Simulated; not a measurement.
The parent structure is CdF2 in the fluorite structure (space group Fm-3m, No. 225; a = 5.384 Å). Axes: x, y, z lie along the cube axes.

Method: PBEsol (PAW; 420 eV plane waves; no SOC).

The change: the cell is compressed by 2.50 % along z with no lateral relaxation, atoms relaxed at fixed cell.

**Question.** Predict the stress tensor and what it implies for the stiffness.

**Answer.** Stress of the strained cell less that of the base (GPa, compression positive):
```
   1.94    0.00    0.00
   0.00    1.94    0.00
   0.00    0.00    4.83
```

Then −Δσ_ii/ε with ε = -0.0250 gives secant stiffness values (nonlinear terms included at this strain): C33 ≈ 193 GPa, C13 ≈ 78 GPa and C23 ≈ 78 GPa.

As a check, the harmonic strain energy −½ V₀ Δσ:ε is 4.9 meV/atom; the computed energy rise is 4.8 meV/atom.

No phonon test of stability was made.
